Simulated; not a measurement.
Starting geometry of a relaxation of a model of amorphous Al43N47H2 on silicon (111), as a machine-learned potential (CHGNet) left it. It is a model cell: composition and starting density were chosen by hand.

```xyz
156
Lattice="7.7358 0.0000 0.0000 0.0000 13.3987 0.0000 0.0000 0.0000 23.4814" Properties=species:S:1:pos:R:3 pbc="T T T"
Si     1.7304     1.1027    23.4150
Si     7.7193     4.5005     0.2176
Si     2.3708     7.7995     0.1062
Si     0.1772    10.3287    23.0519
Si     5.9177     1.0724    23.4201
Si     3.8601     4.4538     0.3376
Si     6.0154     7.5530     0.0481
Si     4.6382    11.4649    23.1534
Si     0.0036     0.0716     1.0173
Si     1.8945     3.2979     0.9492
Si     0.2328     6.6861     1.0005
Si     2.0219    10.0557     0.9762
Si     3.2537    13.0902     1.0534
Si     5.7976     3.2689     0.9356
Si     4.0958     6.6566     1.1147
Si     5.9672     9.8637     0.7466
Si     7.7040     0.0453     3.3625
Si     1.9252     3.3583     3.3584
Si     0.0579     6.7174     3.3878
Si     1.9364    10.0585     3.3559
Si     3.7832    13.3923     3.3274
Si     5.7957     3.3389     3.3536
Si     3.9326     6.7237     3.4497
Si     5.8466    10.0600     3.2375
Si     7.7260     2.2624     4.1925
Si     1.9715     5.5966     4.2079
Si     0.0035     8.9629     4.1465
Si     1.8901    12.3045     4.1738
Si     3.8463     2.2340     4.1499
Si     5.8527     5.5978     4.2180
Si     3.9020     8.9817     4.1547
Si     5.7613    12.2992     4.0693
Si     7.7049     2.3009     6.5975
Si     1.9296     5.6240     6.6115
Si     7.6916     8.9899     6.5598
Si     1.8813    12.3393     6.5595
Si     3.8424     2.2837     6.5753
Si     5.8021     5.6465     6.6371
Si     3.8499     9.0029     6.5800
Si     5.7506    12.3449     6.5181
Si     1.8951     1.1752     7.3715
Si     7.7241     4.5415     7.4648
Si     1.8980     7.8810     7.3617
Si     7.6672    11.2315     7.3369
Si     5.7673     1.1692     7.3838
Si     3.8708     4.5123     7.4233
Si     5.7694     7.9011     7.4437
Si     3.8196    11.2462     7.3623
Si     1.8327     1.2425     9.7463
Si     7.7170     4.6037     9.8956
Si     1.8656     7.9171     9.7290
Si     7.6154    11.2818     9.7154
Si     5.7479     1.1863     9.7941
Si     3.8928     4.5137     9.8304
Si     5.7699     8.0761     9.9777
Si     3.6815    11.3560     9.7430
Si     7.6917     0.0263    10.5851
Si     1.9137     3.4528    10.6084
Si     7.7161     6.8988    10.7258
Si     1.7765    10.1189    10.5006
Si     3.7251     0.2234    10.6221
Si     5.8520     3.3636    10.6807
Si     3.8477     6.8392    10.3898
Si     5.6022    10.4794    10.6763
Al     4.2274     2.3798    12.7665
Al     1.7544     6.1535    19.5011
Al     4.2174     8.6422    15.8529
Al     7.5736    10.8699    19.9825
Al     4.1341     6.5474    21.3973
Al     4.1649    12.3726    13.4342
Al     4.1388     0.0346    17.9856
Al     6.3742     0.3301    15.8378
Al     0.8510     9.0405    12.6340
Al     2.9253     2.8243    17.9641
Al     2.2406    10.4433    17.8017
Al     6.7461     9.6121    17.7591
Al     3.6858     5.8474    17.8158
Al     1.0586     6.0194    13.6156
Al     5.8423     7.0038    13.1284
Al     4.3008     9.2115    12.7695
Al     7.2794     1.4584    12.9132
Al     2.9194     4.2468    20.7084
Al     7.5991     6.8986    18.0667
Al     5.5786    12.9233    20.8309
Al     0.3368     3.1966    19.2860
Al     1.8762     8.7899    20.6655
Al     1.7577     0.1702    13.2814
Al     2.2501    13.1926    16.1572
Al     3.8113     5.5351    15.0655
Al     4.4201    10.1442    20.1606
Al     0.8424     4.8233    16.5950
Al     6.8620     8.3775    20.7376
Al     6.1140     6.5069    15.9885
Al     0.4461     2.0449    16.1378
Al     1.6616     7.6356    16.1130
Al     4.2608     2.5969    15.7586
Al     4.8579    11.6121    16.3222
Al     5.0241     2.1192    20.1010
Al     0.1875     0.6965    21.2819
Al     6.7845    11.6508    13.3434
Al     6.4754     3.9024    14.3364
Al     7.5025     5.6691    21.4195
Al     1.9637    10.4312    14.5826
Al     6.6854     9.2369    15.1125
Al     5.8894     3.7649    17.5376
Al     1.7613     3.3217    13.8171
Al     7.4770    12.6569    18.0614
N      5.6043    12.5076    14.6391
N      6.0065     7.0339    21.7057
N      3.5603     5.9318    19.6797
N      6.8670     5.3445    17.2498
N      0.1000    10.2342    14.0570
N      0.9611     1.6948    14.2004
N      2.4870    12.2963    14.4437
N      4.4317     6.9350    16.5602
N      4.2781     0.3272    19.7779
N      7.7245     7.2020    12.6177
N      3.5515     3.4114    14.2351
N      3.3667     2.8402    19.7162
N      0.3775     9.7333    21.3810
N      0.5216     4.4872    14.6588
N      4.0662     4.1101    17.0186
N      3.3505     1.3251    16.7926
N      0.4679     0.2482    16.5841
N      3.5905     0.5489    12.4997
N      2.5522     9.4953    13.0967
N      2.3542     6.6065    14.7017
N      4.7227     7.5924    11.7345
N      0.9887     4.6514    20.3114
N      2.8355     9.7125    19.4122
N      4.7496    13.2051     0.1789
N      6.0510     2.8058    12.8001
N      7.4592     8.0107    16.4961
N      6.2293     2.5215    15.8283
N      4.8232    11.3569    21.4808
N      2.8409     7.8449    21.8999
N      5.7728    12.8908    17.3697
N      6.0631     9.5425    19.5062
N      7.3112    12.7030    20.0315
N      5.2364    10.9242    12.4153
N      0.4465     7.3979    19.8198
N      5.5119     9.9334    16.4449
N      6.3095     2.8828    19.0439
N      3.1874    11.9717    17.2228
N      2.4569     9.3538    16.1543
N      3.0872    11.3526     0.5161
N      3.7632     4.8868    22.1733
N      0.0398    13.1194    12.4670
N      5.6135     5.5766    14.3821
N      0.3838    10.8448    18.1149
N      1.1218     3.1883    17.4766
N      5.2766     8.4399    14.2252
N      6.0807     1.2121    21.6702
N      1.7313     6.2509    17.5404
H      0.8273     1.8410    20.1930
H      3.3491     0.3425    20.2096
```

The numbers are results of PBE, scalar-relativistic without spin-orbit coupling (plane waves to 420 eV, PAW), not measurements. Sampling: a 2×1×1 Γ-centred mesh; Fermi-Dirac width 0.05 eV; no spin polarisation. The cell may change along c alone.

Bonds are counted up to Si-Si 2.60 Å, Si-Al 2.55 Å, Si-N 2.04 Å, Si-H 1.70 Å, Al-Al 2.66 Å, Al-N 2.32 Å, Al-H 1.82 Å, N-N 1.70 Å, N-H 1.22 Å, H-H 0.90 Å. Two cations that share two anions don't count as bonded, nor two that share one unless they lie closer than Si-Si 2.38 Å, Si-Al 2.48 Å, Al-Al 2.59 Å.

Question: What does the relaxation do?

Answer: The energy falls by 33 meV/atom in 28 steps, and the largest force component goes from 1.50 to 0.022 eV/Å. The calculation finished and met its thresholds. The volume changes by -2.1 %, to 2382.5 Å³ (the energy change holds a step of up to some meV/atom where a fresh plane-wave basis is taken at the new cell). Stress components of up to 2.2 GPa stay. Mean coordination at one set of cut-offs (metal atoms count anions alone where O, N, F or Cl are present; crystal and film together): Si 3.89 to 3.95, Al 3.74 to 3.77, N 3.81 to 3.85, H 1.50 to 1.50.

Question: How do the atoms move (Å, apart from the cell's own change and a common shift)?

Answer: 
```
atom      dx     dy     dz
-----  -----  -----  -----
N108    0.39   0.58  -0.46
N126    0.21  -0.23   0.46
N127   -0.23  -0.41   0.29
Al81   -0.26  -0.42   0.24
Al97   -0.17  -0.02   0.47
Si9     0.06  -0.36  -0.30
Al89   -0.10  -0.41  -0.17
N128   -0.19  -0.21   0.32
Si4    -0.02   0.28   0.29
Al91    0.07   0.23  -0.32
N152    0.29  -0.18   0.20
H156    0.06   0.33   0.16
Si58    0.10   0.02   0.35
Al102  -0.19  -0.29   0.12
Al106  -0.09  -0.15  -0.30
N144   -0.12   0.17   0.27
N121   -0.09  -0.21  -0.25
N141    0.01   0.32  -0.09
Al99   -0.01   0.28  -0.17
Al93   -0.24   0.17  -0.15
N143   -0.06   0.32  -0.02
Al80    0.13  -0.21   0.21
N148    0.20  -0.12  -0.22
H155    0.02   0.12  -0.29
N111    0.01   0.21  -0.24
N115   -0.09   0.26   0.15
N133    0.14   0.26   0.09
Al78    0.10  -0.21  -0.19
Al68   -0.22   0.12   0.17
N132   -0.04  -0.21  -0.21
N120   -0.12   0.16   0.22
Al95    0.26   0.06   0.13
Al65   -0.16  -0.05  -0.24
N145    0.08   0.17   0.22
N153    0.08   0.28   0.01
Al73    0.27  -0.01   0.10
Al85   -0.02   0.24  -0.14
N130   -0.04   0.17   0.21
Al66   -0.02   0.24   0.11
N151   -0.02   0.21  -0.17
Si54    0.10  -0.03   0.24
Al105   0.01   0.21  -0.15
Si13    0.00   0.07  -0.25
Al75   -0.10   0.11   0.21
N135    0.26   0.00  -0.01
Al84   -0.03   0.19   0.17
Si17   -0.08  -0.16  -0.18
Al71   -0.06   0.21   0.11
Si57    0.14  -0.13  -0.16
Si60   -0.18  -0.16  -0.05
Al101  -0.07  -0.10  -0.20
Si55    0.10   0.02  -0.21
N122   -0.02   0.13  -0.20
Al100   0.18  -0.03  -0.15
Al98    0.00   0.23   0.03
N116    0.03   0.19   0.13
N114    0.21   0.01   0.09
Si62    0.10  -0.20   0.06
Si52   -0.10  -0.13  -0.15
N142    0.08   0.20  -0.05
Al86   -0.11   0.15   0.12
Al67    0.07   0.19   0.07
Al74   -0.07   0.16  -0.13
N150   -0.07   0.13   0.15
Al104   0.17   0.10   0.06
Si32   -0.13  -0.08  -0.13
N147    0.15  -0.10  -0.10
Si44   -0.10  -0.08  -0.15
Si15   -0.06  -0.15   0.12
Si63    0.18   0.02   0.08
Al70    0.19   0.05  -0.03
Si40   -0.12  -0.10  -0.12
Si1    -0.03   0.01  -0.20
Al103   0.10   0.05   0.16
N131    0.08  -0.02  -0.18
N118   -0.06  -0.15  -0.11
Al94    0.02   0.13  -0.15
N139   -0.04   0.17   0.09
N125   -0.04  -0.12  -0.14
N113   -0.04  -0.16  -0.09
Si51    0.09  -0.16  -0.05
Si56   -0.16  -0.08   0.04
Si46    0.04  -0.09   0.16
Si50    0.06  -0.08   0.16
Si53    0.04  -0.17  -0.05
N149   -0.11  -0.13  -0.06
Al83    0.11   0.08  -0.12
Si23   -0.03  -0.09   0.14
Si34    0.01  -0.16   0.07
N129   -0.05   0.17   0.01
Si14   -0.08  -0.06   0.13
Si21   -0.13  -0.01  -0.10
N112    0.15   0.06   0.01
Si25   -0.06  -0.14  -0.07
Si7    -0.04  -0.11   0.11
Al82   -0.02   0.11  -0.11
Si43    0.05  -0.14  -0.07
Si26   -0.03  -0.15   0.04
Si42    0.00  -0.12   0.09
N119   -0.06   0.09  -0.11
N140    0.08  -0.10   0.09
Al107  -0.03   0.11   0.09
Si35    0.09  -0.07  -0.10
Si45   -0.02  -0.13  -0.07
Al79    0.07  -0.13   0.01
Si2    -0.09  -0.07   0.08
Si10   -0.08  -0.09  -0.08
N124   -0.02   0.12   0.07
N146    0.04   0.07  -0.11
Si38    0.03  -0.06   0.12
Al77   -0.08   0.11   0.00
Si47    0.11   0.00  -0.08
Si18   -0.07  -0.11  -0.05
Si16   -0.04  -0.12   0.06
N137   -0.08   0.10   0.03
Si30   -0.01  -0.09   0.10
Si24   -0.06  -0.12   0.00
Si61   -0.04  -0.06  -0.11
N154   -0.01   0.09   0.10
Si48   -0.11  -0.06   0.00
N136   -0.10  -0.08   0.00
Al87    0.08  -0.08  -0.05
Si22   -0.06  -0.06   0.10
Si64   -0.09  -0.07  -0.03
Si28   -0.10  -0.06  -0.03
Si6    -0.05  -0.09  -0.06
Si49    0.00   0.11  -0.03
N117    0.10  -0.03  -0.04
Si5     0.11   0.01   0.02
Si8     0.09  -0.05   0.03
N134   -0.04  -0.04  -0.09
Al88   -0.02   0.09   0.05
Si19   -0.01  -0.08   0.06
Si12    0.10   0.03  -0.01
Al76    0.08   0.05   0.03
Si33   -0.05  -0.08  -0.04
Si36   -0.09  -0.04  -0.02
Al72    0.03   0.08   0.05
Si29   -0.06  -0.06   0.02
Si31   -0.03  -0.07   0.04
N123   -0.03   0.08  -0.02
Si27    0.01  -0.07  -0.05
Al92   -0.01   0.06   0.06
N110   -0.01   0.08   0.01
N109    0.03  -0.02   0.07
Si39    0.03  -0.06   0.02
Al90    0.02   0.06   0.04
Si3     0.01   0.01   0.07
Si41   -0.05  -0.04  -0.04
Si37   -0.03  -0.06   0.03
Si11    0.04  -0.02   0.05
Al96    0.01  -0.02  -0.06
N138   -0.04   0.04   0.01
Si59    0.02  -0.03  -0.03
Si20    0.01  -0.05   0.00
Al69    0.00  -0.01   0.01
```
